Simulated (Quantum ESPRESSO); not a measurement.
Band structure of a (001) slab of ZrB2 (cut from a parent of space group no. 191; 9 atoms in the cell).

```
CELL_PARAMETERS angstrom
      3.24006     0.00000     0.00000
     -1.62003     2.80597     0.00000
      0.00000     0.00000    24.88100
ATOMIC_POSITIONS crystal
  Zr 0.00000 0.00000 0.39292
  Zr 0.00000 0.00000 0.53569
  Zr 0.00000 0.00000 0.67847
  B  0.33333 0.66667 0.32153
  B  0.66667 0.33333 0.32153
  B  0.33333 0.66667 0.46431
  B  0.66667 0.33333 0.46431
  B  0.33333 0.66667 0.60708
  B  0.66667 0.33333 0.60708
```

Computed with PBE, GBRV 1.5 ultrasoft (PBE) pseudopotentials (plane waves; Quantum ESPRESSO).

Settings: ecutwfc = 40 Ry; ecutrho = 320 Ry; occupations = smearing; smearing = cold; degauss = 0.0099958 Ry; potentials = {Zr: zr_pbe_v1.uspp.F.UPF, B: b_pbe_v1.4.uspp.F.UPF}; K_POINTS = automatic 9 9 1 0 0 0; conv_thr = 1e-10 Ry; mixing_beta = 0.3.

The starting cell comes from a database of computed structures (which also holds hypothetical and non-ambient phases and stackings), without a prior relaxation at this level. The slab is cut from that crystal, and its faces are unrelaxed. Its lattice was rescaled in the plane by a random factor within 2.5 % of one. Spin polarisation is off, though cut faces can carry moments; the slab shows no gap. The two faces of this cut differ, and no dipole correction was used.

Levels in eV from the Fermi level, bands 24 to 31:
| point | 24 | 25 | 26 | 27 | 28 | 29 | 30 | 31 |
|---|---|---|---|---|---|---|---|---|
| Γ | -0.25 | 0.00 | 0.00 | 0.43 | 0.78 | 0.78 | 1.33 | 1.33 |
| M | -2.26 | -2.10 | -1.62 | -0.01 | 0.64 | 1.72 | 2.58 | 2.71 |
| K | -2.16 | -2.16 | 0.02 | 0.02 | 0.32 | 0.32 | 2.62 | 2.77 |

Bands cross the Fermi level along this path, so the cell is metallic at this level.
